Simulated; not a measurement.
A computed series for ZnS: response to strain

The parent structure is ZnS in the zinc blende structure (space group F-43m, No. 216; a = 5.443 Å). Axes: x, y, z lie along the cube axes.

Strains are applied to the cell and any free atomic positions relax; under biaxial strain the out-of-plane vector relaxes too.

Level of theory: plane-wave PAW DFT at the PBE level (unnamed code 420 eV), no SOC, earlier PAW set.

Candidates:
(a) biaxial strain −1.70 %, plane normal [111], relaxed out of plane
(b) biaxial strain +3.05 %, plane normal [001], relaxed out of plane
(c) biaxial strain +2.45 %, plane normal [001], relaxed out of plane
(d) biaxial strain −2.89 %, plane normal [110], relaxed out of plane
(e) isotropic strain −1.06 %

Notes on the quantities. energy relative to the base: free energy F.

**Question.** Order them by energy relative to the base, highest first.

**Answer.** (d) biaxial strain −2.89 %, plane normal [110], relaxed out of plane (+15 meV/atom), (b) biaxial strain +3.05 %, plane normal [001], relaxed out of plane (+9.7 meV/atom), (c) biaxial strain +2.45 %, plane normal [001], relaxed out of plane (+6.3 meV/atom), (a) biaxial strain −1.70 %, plane normal [111], relaxed out of plane (+5.5 meV/atom), (e) isotropic strain −1.06 % (+4.6 meV/atom)

Whether these cells are dynamically stable was not tested.
